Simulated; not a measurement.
Relaxed 16-atom cells of (Al,Ga)N in the wurtzite type, of low symmetry and near-random order, with the end members in the same type and cell. Here −b is the interaction parameter Ω of a regular solution. Left out are ordered and sheared cells and those that changed their type; one cell stands for each fraction.

Calculation: PBE (plane waves to 420 eV, PAW). No spin–orbit coupling; PBE gaps are too small against experiment.

```json
[
 {"cell": "AlN", "fraction of Ga": "0", "mixing enthalpy (meV a mixed site)": "0"},
 {"cell": "Al7GaN8", "fraction of Ga": "0.1250", "mixing enthalpy (meV a mixed site)": "4"},
 {"cell": "AlGaN2", "fraction of Ga": "0.5000", "mixing enthalpy (meV a mixed site)": "10"},
 {"cell": "AlGa7N8", "fraction of Ga": "0.8750", "mixing enthalpy (meV a mixed site)": "withheld"},
 {"cell": "GaN", "fraction of Ga": "1", "mixing enthalpy (meV a mixed site)": "0"}
]
```

Q: Fit y = y0 + (y1 − y0) x − b x (1 − x), with y0 and y1 the end rows to the rows shown by least squares, with x the second column and y the third, and predict the withheld row.

A: The fit gives b = -39, with a root-mean-square miss of 0.2 on the rows shown. At x = 0.8750 it predicts 4; the run gives 4, a miss of 0.
